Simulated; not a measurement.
The parent structure is YN in the rock salt structure (space group Fm-3m, No. 225; a = 4.856 Å).

Modification: hydrostatic tension (pressure −1 GPa).

Levels (PAW): PBEsol (420 eV, spin-orbit coupling left out); r2SCAN (500 eV, no spin-orbit coupling); HSE06 (420 eV, without spin-orbit coupling).

One geometry, relaxed with PBEsol, under each level:

Notes on the quantities. hole mass: degenerate bands, along [100].

| level | band gap | lowest conduction level above the VBM at special points | electron mass | hole mass | pressure |
|---|---|---|---|---|---|
| PBEsol | 0.09 eV | X 0.09 eV; K 2.42 eV; U 2.42 eV; Γ 3.12 eV | 1.3 mₑ along k, 0.088 mₑ across (at X) | 0.16, 0.99, 0.99 mₑ (at Γ) | -0.99 GPa |
| r2SCAN | 0.55 eV | X 0.55 eV; K 2.88 eV; U 2.88 eV; Γ 3.58 eV | 1.3 mₑ along k, 0.14 mₑ across (at X) | 0.17, 1.1, 1.1 mₑ (at Γ) | 3.25 GPa |
| HSE06 | 1.06 eV | X 1.06 eV; K 3.52 eV; U 3.52 eV; Γ 4.34 eV | – | – | – |

Single points use the geometry relaxed with PBEsol. Their cutoffs differ, which shifts pressures a little. HSE06 gaps are upper bounds (no full band path). Load acts through the strain it causes; cell and atoms are relaxed under it. Effective masses come from finite differences of ±0.01 Å⁻¹. Along k means along the line from Γ to the band edge. Whether these cells are dynamically stable was not tested. The zero or small gap of YN can change with the level of theory.
